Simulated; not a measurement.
The starting structures come from a database of crystals and need not be the phases stable at ambient conditions.

Given:

```
Ni
1.0
    2.44802     0.00000     0.00000
   -1.22401     2.12005     0.00000
    0.00000     0.00000     4.07281
Ni
2
Direct
  0.33333   0.66667   0.25000
  0.66667   0.33333   0.75000
```

Space group of this cell: P6_3/mmc, hcp (Mg type). The cell is taken as given; by PBEsol its mean pressure is -2.9 GPa.

Signs of the converged moments (0: under 0.4 μB), in the order of the atoms: + +.

The numbers are results of PBEsol (plane waves, PAW), not measurements.

Varied: the period of the mesh of the couplings. Costs are rough processor-time ratios of whole runs on one shared host; the tightest setting serves as the reference and is not exact either. The collinear order is imposed.

```tsv
setting	rough cost against the tightest	mean-field ordering temperature (K)
12×12×4	about 1/70	638
12×12×6	about 1/40	612
18×18×8	about 1/7	565
18×18×10	about 1/5	564
24×24×12	1	576
```

Q: Which is the loosest setting from which on the mean-field ordering temperature stays within 29 K of the tightest one?

A: 18×18×8; its cost against the tightest setting's is about 1/7. The loosest setting misses by 62 K.
